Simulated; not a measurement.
**Convergence series on AgHg3SbO6 (R-3c, 22 atoms in the cell)**

```xyz
22
Lattice="4.7456 2.7399 4.1411 -4.7456 2.7399 4.1411 0.0000 -5.4798 4.1411" Properties=species:S:1:pos:R:3 pbc="T T T"
Ag     0.0000     0.0000     3.1058
Ag     0.0000     0.0000     9.3175
Hg    -1.5230     2.7399     7.2469
Hg    -1.6113    -2.6889     7.2469
Hg     3.1343    -0.0510     7.2469
Hg     1.5230    -2.7399     5.1764
Hg     1.6113     2.6889     5.1764
Hg    -3.1343     0.0510     5.1764
Sb     0.0000     0.0000     0.0000
Sb     0.0000     0.0000     6.2117
O     -3.3224     3.4575     5.2965
O     -1.3330    -4.6060     5.2965
O      4.6555     1.1486     5.2965
O     -0.0902     1.5913     5.0563
O      1.4232    -0.7176     5.0563
O     -1.3330    -0.8738     5.0563
O      3.3224    -3.4575     7.1268
O      1.3330     4.6060     7.1268
O     -4.6555    -1.1486     7.1268
O      0.0902    -1.5913     7.3670
O     -1.4232     0.7176     7.3670
O      1.3330     0.8738     7.3670
```

Method: PBEsol, default PAW files made with PBE (plane waves).

The starting cell comes from a database of published, mostly measured structures (it also holds non-ambient and calculated ones), without a prior relaxation at this level. Its lattice was rescaled by a random factor within 2.5 % of one. Spin-orbit coupling is off. In the base run, with a pressure of about 4 GPa the cell is away from its equilibrium volume at this level. The program's pressure includes its estimate of the finite-basis (Pulay) stress.

Held fixed: basis.ecutwfc = 30.9 Ry; hamiltonian.xc = pbesol; hamiltonian.pseudopotentials = {kind: paw} (the program's default PAW files); scf.occupations.method = gaussian; scf.occupations.width = 0.0147 Ry.

ΔF is the free energy per atom less that of the last row (10 10 10).

```
kpoints.mp_grid.grid  ΔF (meV/atom)  pressure (GPa)  largest force (eV/Å)  gap on the mesh (eV)  k-points
--------------------  -------------  --------------  --------------------  --------------------  --------
1 1 1                         -51.3            3.54                 0.803                     –         1
2 2 2                         -0.33            4.52                 0.848                 0.908         4
3 3 3                          0.00            4.49                 0.850                 0.910         6
4 4 4                          0.00            4.49                 0.851                 0.910        13
5 5 5                          0.00            4.49                 0.851                 0.910        19
6 6 6                         -0.01            4.49                 0.851                 0.910        32
7 7 7                          0.00            4.49                 0.851                 0.910        44
8 8 8                          0.00            4.49                 0.851                 0.910        65
10 10 10                       0.00            4.49                 0.851                 0.910       116
```

Energy within 2 meV/atom of the last row: from kpoints.mp_grid.grid = 2 2 2 on; the one before it is off by 51 meV/atom.

Gap on the mesh within 0.01 eV of the last row: from kpoints.mp_grid.grid = 2 2 2 on.

The gap is read on the k-point mesh of the run and can differ from the gap over the whole zone at this level.

Left out of this page: 1 run of the series stopped by limits of time or memory.

Keys are those of the program.
